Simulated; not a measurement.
For Zr2Si (I4/mcm, No. 140, 6 atoms in the cell; start mp-1278), PBEsol (plane waves, PAW) gives:

- lattice constant a: 6.552 Å
- c axis length: 5.269 Å

Q: What does PBE-D4 (plane waves, PAW) give for the same quantities?

A: 
- lattice constant a: 6.583 Å (goes up by 0.5 %)
- lattice parameter c: 5.285 Å (increases by 0.3 %)

Changes are worked out from the printed values.

Unless a cell is named, each level is at its own relaxed cell (PBEsol 18.85, PBE-D4 19.09 Å³/atom).

Caveats: the relaxation could not lower the start's symmetry, so the cell can be a saddle point above a distorted one (PBEsol, PBE-D4). The program's density-functional and Hartree–Fock values are scalar-relativistic unless marked +SOC, with PAW data made under PBE.

A start named mp-… is a Materials Project structure, which need not be a measured phase.
